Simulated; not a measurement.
Strongest site found for H on several surfaces, against ½ H2(g).

All values below come from PBE (plane waves to 420 eV, PAW).

Counted are starts at which the adsorbate stayed whole and on top. Thin slabs; no dispersion, zero-point or thermal terms; negative values mean binding. The silicon carbide slab with H has an odd number of electrons but was started with zero moments; a spin-polarised state, which could bind H more strongly, was not tried.

```json
[
 {"surface, area an adsorbate": "fcc Ni, ferromagnetic (111), 5 Å²", "bonded to": "3 Ni", "E_ads (eV)": "-0.55", "shortest bond to the host (Å)": "1.67"},
 {"surface, area an adsorbate": "hcp Ru (0001), 26 Å²", "bonded to": "3 Ru", "E_ads (eV)": "…", "shortest bond to the host (Å)": "1.90"},
 {"surface, area an adsorbate": "3C silicon carbide (110) (C + Si on top), 54 Å²", "bonded to": "C", "E_ads (eV)": "-1.28", "shortest bond to the host (Å)": "1.10"},
 {"surface, area an adsorbate": "fcc Cu (111), 6 Å²", "bonded to": "3 Cu", "E_ads (eV)": "…", "shortest bond to the host (Å)": "1.70"},
 {"surface, area an adsorbate": "fcc Pd (111), 27 Å²", "bonded to": "3 Pd", "E_ads (eV)": "-0.62", "shortest bond to the host (Å)": "1.81"},
 {"surface, area an adsorbate": "bcc Ta (110), 31 Å²", "bonded to": "3 Ta", "E_ads (eV)": "-0.97", "shortest bond to the host (Å)": "2.03"},
 {"surface, area an adsorbate": "fcc Cu (111), 23 Å²", "bonded to": "3 Cu", "E_ads (eV)": "-0.14", "shortest bond to the host (Å)": "1.74"},
 {"surface, area an adsorbate": "fcc Cu (111), 11 Å²", "bonded to": "3 Cu", "E_ads (eV)": "-0.14", "shortest bond to the host (Å)": "…"},
 {"surface, area an adsorbate": "bcc Ta (110), 8 Å²", "bonded to": "3 Ta", "E_ads (eV)": "-0.96", "shortest bond to the host (Å)": "1.97"}
]
```

Problem. Some entries are withheld; supply them.

Solution. 
- hcp Ru (0001), 26 Å², E_ads (eV): -0.64
- fcc Cu (111), 6 Å², E_ads (eV): -0.10
- fcc Cu (111), 11 Å², shortest bond to the host (Å): 1.71
